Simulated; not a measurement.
Results of PBE (PAW) for zinc-blende NaH (model structure).

Run with plane-wave cutoff 500 eV, 10×10×10 k mesh, gaussian smearing 0.02 eV, scalar-relativistic PAW data made under PBE.

Cell (relaxed at this level):

NaH is modelled in the cubic space group F-43m (No. 216), the zinc blende structure, Pearson symbol cF8. Lattice parameters: a = b = c = 5.2182 Å, α = β = γ = 90.00°. Na on 4a is surrounded by 4 H at 2.260 Å (tetrahedral). H on 4d is coordinated by 4 Na at 2.260 Å (tetrahedral). (Neighbours: up to the widest gap in distance over summed covalent radii, below 1.35, at either atom; cation-cation and far metal-metal contacts left out.)
(The calculation used a cell of 2 atoms; values per cell refer to that cell.)

What does this level give for the band gap?


- band gap: 3.61 eV (on the SCF k mesh)

Note: the relaxation could raise the start's symmetry but not lower it, so the cell can be a saddle point.

The computed numbers hold no vibrational or temperature effects.

Cost on a shared machine: roughly 7 core-seconds.

A model structure was made by putting elements into a prototype or built by hand; it is no filed structure, need not be a known phase, and can be a saddle point held by its symmetry.

The program is an electronic-structure code.
